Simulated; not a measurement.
A (0001) superlattice of 6 layers of CdS and 6 of MgS (both in the wurtzite type), in-plane lattice that of MgS; the cell holds Cd6S12Mg6 (MgS held in this type, which need not be the stable form). The layers are 21.1 Å (CdS) and 19.5 Å (MgS) thick, and the averaged potential energy of an electron has a slope of -2.4 MV/cm × e in CdS.

Calculation: PBE (plane waves to 420 eV, PAW). Scalar-relativistic, without spin–orbit coupling. Its k-point mesh 9×9×1, Fermi–Dirac width 0.01 eV.

**Question.** What slope does periodicity ask of MgS, and what drop builds up across CdS?

**Answer.** The potential must return over a period, so the slope in MgS is −(-2.4) × 21.1 / 19.5 = +2.6 MV/cm × e if the steps at the two interfaces cancel; the supercell shows +3.0. The drop across CdS is about 0.51 eV.
